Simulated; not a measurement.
We look at the energy of one form of B2O3 over another. The value is E(A) − E(B), in meV per atom.

A: B2O3 (P-62c), 30 atoms in the cell; this is a structure built by hand that this text hasn't matched to a measured one, k-point mesh 6×5×5 on the run's own vectors.
```yaml
crystal:
  lattice:
    - [0.00000, 0.00000, 6.60509]
    - [8.81501, 0.00000, 0.00000]
    - [-4.40750, 7.63402, 0.00000]
  atoms:
    - { symbol: O, position: [0.25000, 0.94976, 0.28302] }
    - { symbol: B, position: [0.25000, 0.80556, 0.30361] }
    - { symbol: O, position: [0.25000, 0.83654, 0.47351] }
    - { symbol: B, position: [0.25000, 0.96909, 0.13912] }
    - { symbol: O, position: [0.25000, 0.82995, 0.96943] }
    - { symbol: O, position: [0.25000, 0.71698, 0.66674] }
    - { symbol: B, position: [0.25000, 0.69639, 0.50196] }
    - { symbol: O, position: [0.25000, 0.52649, 0.36303] }
    - { symbol: B, position: [0.25000, 0.86088, 0.82996] }
    - { symbol: O, position: [0.25000, 0.03057, 0.86052] }
    - { symbol: O, position: [0.25000, 0.33326, 0.05024] }
    - { symbol: B, position: [0.25000, 0.49804, 0.19444] }
    - { symbol: O, position: [0.25000, 0.63697, 0.16346] }
    - { symbol: B, position: [0.25000, 0.17004, 0.03091] }
    - { symbol: O, position: [0.25000, 0.13948, 0.17005] }
    - { symbol: O, position: [0.75000, 0.28302, 0.94976] }
    - { symbol: B, position: [0.75000, 0.13912, 0.96909] }
    - { symbol: O, position: [0.75000, 0.17005, 0.13948] }
    - { symbol: B, position: [0.75000, 0.30361, 0.80556] }
    - { symbol: O, position: [0.75000, 0.16346, 0.63697] }
    - { symbol: O, position: [0.75000, 0.05024, 0.33326] }
    - { symbol: B, position: [0.75000, 0.03091, 0.17004] }
    - { symbol: O, position: [0.75000, 0.86052, 0.03057] }
    - { symbol: B, position: [0.75000, 0.19444, 0.49804] }
    - { symbol: O, position: [0.75000, 0.36303, 0.52649] }
    - { symbol: O, position: [0.75000, 0.66674, 0.71698] }
    - { symbol: B, position: [0.75000, 0.82996, 0.86088] }
    - { symbol: O, position: [0.75000, 0.96943, 0.82995] }
    - { symbol: B, position: [0.75000, 0.50196, 0.69639] }
    - { symbol: O, position: [0.75000, 0.47351, 0.83654] }
```

B: B2O3 (P-62c), 10 atoms in the cell; this is a structure built by hand that this text hasn't matched to a measured one, k-point mesh 12×12×6 on the run's own vectors.
```
CELL_PARAMETERS angstrom
      4.38636     0.00000     0.00000
     -2.19318     3.79870     0.00000
      0.00000     0.00000     6.66808
ATOMIC_POSITIONS crystal
  O  0.95440 0.28760 0.25000
  B  0.66667 0.33333 0.25000
  B  0.00000 0.00000 0.25000
  O  0.71240 0.66680 0.25000
  O  0.33320 0.04560 0.25000
  O  0.28760 0.95440 0.75000
  B  0.00000 0.00000 0.75000
  B  0.33333 0.66667 0.75000
  O  0.04560 0.33320 0.75000
  O  0.66680 0.71240 0.75000
```

All numbers come from an electronic-structure code, plane waves with PAW, its PAW set soft_1, cutoff 420 eV, 500 eV for r2SCAN. The structures are at rest with PBE+D3(BJ); other levels are single points on them. HSE06 runs on coarser k-point meshes, mended by the PBE difference between the two meshes. Neutral cells; Fermi-Dirac smearing of at most 0.05 eV in the solids, energies taken to zero width. The lattices are those relaxed with PBE+D3(BJ), so at other levels the solids can be strained, which adds to the spread. Larger cells are relaxed from a start prepared with the learned potential CHGNet, on a coarser mesh till forces fall under 0.03 eV/Å, which some starts already meet. A dispersion term (D3(BJ), or D4 for r2SCAN) was computed beside these levels and is taken off wherever the name lacks it. Static lattices, no vibrational contributions. No structure search was made; lower ones may exist. Both forms are stacks of flat sheets with every atom on a mirror plane, so vanishing forces don't show whether the sheets would rather buckle.

Levels: PBE, PBE+D3(BJ), RPBE, r2SCAN, r2SCAN+D4, HSE06.

Say for each level which of the two is the more stable.

B2O3 (P-62c) (A): PBE (-31), PBE+D3(BJ) (-10), RPBE (-49), r2SCAN (-11), HSE06 (-27); too close to call: r2SCAN+D4 (3) (values in meV/atom; within 4 meV/atom of zero counts as too close to call). The levels span 52 meV/atom, from RPBE (-49) to r2SCAN+D4 (3).
